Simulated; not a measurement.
Consider PbTiO₃ (space group P4mm, No. 99; a = 3.8419 Å, c = 4.4871 Å). Axes: x, y, z lie along a, b, c of the conventional cell.

All numbers come from r2SCAN, spin-orbit coupling left out.

Base values:

The band gap is 2.15 eV and the smallest direct gap comes out as 3.16 eV.

Perturbation: a pure shear with ε_xz = ε_zx = -0.0240, atoms relaxed at fixed cell.

Problem. What does the calculation give for the stress after the change?

Solution. The stress (xx, yy, zz, yz, xz, xy; compression positive) amounts to (0.44, 0.22, 0.29, 0.00, 2.52, 0.00) GPa.

Problem. Estimate the effect on the band gap.

Solution. The band gap goes up by 0.03 eV to 2.18 eV.

Problem. How does this affect the largest internal atomic displacement?

Solution. The largest internal atomic displacement comes out as 0.074 Å.

Problem. Predict the new smallest direct gap.

Solution. The smallest direct gap increases by 0.01 eV (3.16 eV → 3.17 eV).

Spin-orbit coupling, missing from the scalar runs, can matter with Pb. The cells carry an imposed strain or load. No phonon test of stability was made. The final runs are not spin-polarised.
